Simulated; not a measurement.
Consider a 16-atom cell of (Si,Ge,Sn) started in the hexagonal diamond (lonsdaleite) structure, site fractions Si 0.250, Ge 0.312, Sn 0.438, short-range order -0.01 among the nearest mixed sites of the first mixed sublattice (0 is random, a negative value favours unlike neighbours), space group P1 at the end. Its start:

```
CELL_PARAMETERS angstrom
     -4.23274     0.02704    -7.07560
      4.24519     0.04832    -7.08311
      4.22048    -7.42157     0.03576
ATOMIC_POSITIONS crystal
  Ge 0.31978 0.60708 0.19780
  Ge 0.81535 0.14953 0.17570
  Sn 0.29855 0.65089 0.63927
  Si 0.78344 0.16417 0.64732
  Si 0.69265 0.34945 0.34093
  Ge 0.20006 0.89076 0.30287
  Ge 0.69942 0.33995 0.83699
  Sn 0.16869 0.86032 0.84928
  Sn 0.88586 0.52385 0.32519
  Si 0.36610 0.06898 0.31581
  Sn 0.90717 0.51304 0.87258
  Sn 0.37032 0.06113 0.82831
  Si 0.15190 0.42898 0.19079
  Sn 0.63255 0.95394 0.18452
  Ge 0.09324 0.47363 0.65316
  Sn 0.61492 0.96430 0.63948
```

The mixing enthalpy is taken against the end members in the hexagonal diamond (lonsdaleite) type (which need not be the stable form of every end member), relaxed in the same cell and mesh.

Methods: PBE (plane waves to 420 eV, PAW); PBE with spin-orbit coupling (plane waves to 420 eV, PAW); HSE06 (plane waves to 420 eV, PAW). Geometries and values that name no level are of the first. Values not marked SOC have no spin–orbit coupling. Its k-point mesh 4×4×4, Fermi–Dirac width 0.01 eV. HSE06 ran on meshes of its own (3×3×3); its edges and gaps are taken over the mesh and over extra points off it, mostly where PBE has its edges.

```csv
end member,weight,volume per atom (Å³)
Si,0.250,20.44
Ge,0.312,23.87
Sn,0.438,36.79
```

Problem. Predict the alloy's volume, bond lengths, mixing enthalpy and gap.

Solution. The volume per atom is 28.08 Å³. The Ge–Sn bonds (within 1.22 times the sum of covalent radii) is 2.660 Å on average, from 2.591 to 2.708 (9) and the Si–Sn bonds (within 1.22 times the sum of covalent radii) comes out as 2.629 Å on average, from 2.605 to 2.647 (7). The Sn–Sn bonds (within 1.22 times the sum of covalent radii) is 2.797 Å on average, from 2.760 to 2.834 (6) and the Ge–Si bonds (within 1.22 times the sum of covalent radii) comes out as 2.528 Å on average, from 2.506 to 2.548 (5). The mixing enthalpy per site of the mixed sublattice is 112 meV and the departure of the mean lattice parameter from Vegard's line is under 0.15 %, inside the noise of the relaxations. The PBE gap over the mesh and listed points off it is closed or nearly so and the HSE06 gap (3×3×3 mesh) comes out as closed. The PBE+SOC gap over the mesh and listed points off it is closed or nearly so.
